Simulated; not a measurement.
The parent structure is HgI₂ in the 2H-MoS2 type structure (space group P6_3/mmc, No. 194; a = 4.071 Å, c = 13.559 Å; a hypothetical phase, not in the database extracts checked; layered, stacked along the Cartesian z axis).

Now apply this change: the layers are restacked (one layer a cell, next layer not shifted, start P-6m2; a/√3 is a third of the long diagonal of a hexagonal layer's cell, and shifts in brackets are in units of the in-plane vectors) and relaxed.

Levels (PAW, earlier PAW set): PBEsol-D3(BJ) (420 eV, no spin-orbit coupling); r2SCAN (500 eV, scalar-relativistic without spin-orbit coupling); HSE06 (420 eV, without spin-orbit coupling); PBEsol+SOC (420 eV, spin-orbit coupling included).

At the geometry relaxed with PBEsol-D3(BJ), these levels gave the following band gaps, in shuffled order: (a) 0.24 eV, (b) 0.31 eV, (c) 0.58 eV, (d) 1.11 eV.

### Question
Match each gap to its level.

### Answer
(a) PBEsol+SOC; (b) PBEsol-D3(BJ); (c) r2SCAN; (d) HSE06.

Single points use the geometry relaxed with PBEsol-D3(BJ). HSE06 gaps are upper bounds (no full band path). The spin-orbit shifts are approximate. Spin-orbit coupling, missing from the scalar runs, can matter with Hg and I. No phonon test of stability was made. The runs without spin-orbit coupling are not spin-polarised. The zero or small gap of HgI2 can change with the level of theory.
